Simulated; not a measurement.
We look at the energy of the reaction as written. Reaction: 4 C (graphite) + F2 (gas) → cell A. Negative: the products are lower in energy.

Cell A: a slab of composition C4F2, 6 atoms, hexagonal cell of 2.56 Å (5.7 Å²), symmetry P-3m1, 5.3 Å thick under 16 Å of vacuum, in-plane vectors held at the given values, so it may be strained; planes from bottom to top: F | C × 4 | F; a model cell; spin state with PBE: run without spin, k-point mesh 13×13×1.
```xyz
6
Lattice="2.5600 0.0000 0.0000 -1.2800 2.2170 0.0000 0.0000 0.0000 21.3000" Properties=species:S:1:pos:R:3 pbc="T T T"
F      0.0000     0.0000     8.0040
C      0.0000     0.0000     9.3720
C      0.0000     1.4780     9.8762
C      0.0000     1.4780    11.4238
C      1.2800     0.7390    11.9280
F      1.2800     0.7390    13.2960
```

Reference: C (graphite, P6₃/mmc), 4 atoms in the cell, k-point mesh 18×18×6 on the run's own vectors. Conventional cell: a = b = 2.465 Å, c = 6.742 Å, α = β = 90.00°, γ = 120.00°.

Reference: an isolated F2 molecule (singlet) in a box of 11 × 11 × 13 Å.

All numbers come from an electronic-structure code, plane waves with PAW, the program's default PAW set, cutoff 420 eV, 500 eV for r2SCAN. The structures are at rest with PBE+D3(BJ), within the held lattices; other levels are single points on them. HSE06 runs on coarser k-point meshes, mended by the PBE difference between the two meshes. Some cells are metallic or hold partly filled levels, where a hybrid on a coarse mesh is less sure. Neutral cells; Fermi-Dirac smearing of at most 0.05 eV in the solids, energies taken to zero width. The lattices are those relaxed with PBE+D3(BJ) or held as stated, so at other levels the solids can be strained, which adds to the spread. A dispersion term (D3(BJ), or D4 for r2SCAN) was computed beside these levels and is taken off wherever the name lacks it. Nuclei at rest; no vibrational terms. No structure search was made; lower ones may exist. Values are for these cell sizes. Cell A has symmetry P-3m1 and got no random move, so less symmetric positions, which may lie lower, weren't tried.

Question: What is the computed value (r2SCAN+D4)?

Answer: -3.50 eV, for 4 C (graphite) + F2 (gas) → cell A.

Question: List the value at the remaining levels and say how far they part.

Answer: 
| Level | value (eV) | less r2SCAN+D4 |
|---|---|---|
| PBE | -3.07 | 0.43 |
| PBE+D3(BJ) | -3.09 | 0.41 |
| r2SCAN | -3.51 | -0.01 |
| HSE06 | -3.58 | -0.08 |

The levels span 0.51 eV, from HSE06 (-3.58) to PBE (-3.07).
